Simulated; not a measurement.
## PbO: axis ratio against pressure

PbO (litharge, P4/nmm, 18.537 Å³/atom at rest, c along z) under hydrostatic pressure, with the cell free. PBEsol-D3(BJ) in a plane-wave DFT program (PAW, default set), 420 eV, 8×8×7 Γ-centred mesh, Fermi-Dirac smearing 0.05 eV; ions are relaxed within the symmetry of each cell.

Here P stands for pressure and y for c/a.

| pressure (GPa) | c/a |
|---|---|
| -1.0 | 1.222 |
| 0.0 | 1.185 |
| 0.3 | 1.176 |
| 0.7 | 1.165 |
| 1.5 | 1.144 |
| 3.0 | ? |

Problem. Fit y against P with a straight line, and predict the withheld value at P = 3.0.

Solution. Means: P 0.30000, y 1.1784. About the means, the sum of products is -0.10530 and the sum of squares of P is 3.3800; the slope is their ratio. Least squares gives y = 1.1877 - 0.03115·P. Residuals (row less fit): 0.0031, -0.0027, -0.0024, -0.0009, 0.0030; standard error 0.0033 (degrees of freedom: 3). At the withheld row, y = 1.1877 - 0.03115 × 3.0 = 1.0942. The calculation gives 1.113, 0.0188 above the prediction (17.2 % of the range of y in the table). The row lies outside the fitted rows, so this is an extrapolation. From the scatter of the fitted rows alone, a prediction at this place has a standard error of 0.0060, so the miss is 3.1 times that.

One order more doesn't follow all runs of the series either: the slope changes along it. Other structures, which can take over under pressure, weren't tried. Rows are the converged runs of the series near zero and its far end; series whose fitted rows scatter by over a few per cent of the range, as at a crossing or softening among them, aren't shown in this form. Most that stay on the fit to the last digits aren't either.
